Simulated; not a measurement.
Defect: Al-vacancy pair (Al on one host Zr site, one O site vacant) in monoclinic ZrO2, charge state +1. The step: one O atom jumps into the vacancy from a nearby O site (Al-vacancy distance between ideal sites 2.06 → 2.17 Å); the atom moves 2.57 Å along (-0.01, -0.13, 0.46) of the unit cell; the moving atom starts with neighbours Al at 1.92; O at 2.44, O at 2.47; Zr at 2.06, Zr at 2.11 Å and ends with Al at 1.85; Zr at 2.08, Zr at 2.18 Å. A PBE band (plane-wave PAW, the Γ point alone, 96 host sites, 42 SCF runs with any check of the saddle's order, static, no finite-size correction) gives a forward barrier of 1.12 eV. The saddle point's order was not checked. The charge state is imposed; whether it is stable for some Fermi level was not computed. Forms of the defect that were not tried may lie lower.

Single points at the band's start and saddle point can refine it. Rough cost of one point, in units of the band's mean SCF on the same machine:

```json
[
 {"Level": "PBE, a 2×2×2 k-point mesh shifted by half a step", "Cost of one point": "about 8"},
 {"Level": "r2SCAN at 500 eV, the Γ point alone", "Cost of one point": "about 3"}
]
```

Question: Which of these move the barrier by more than 0.1 eV, and how far does each move it?

Answer: PBE, a 2×2×2 k-point mesh shifted by half a step: -0.02 eV; r2SCAN at 500 eV, the Γ point alone: +0.12 eV. Each functional is compared with PBE at the same k-points.

The program is a first-principles code.
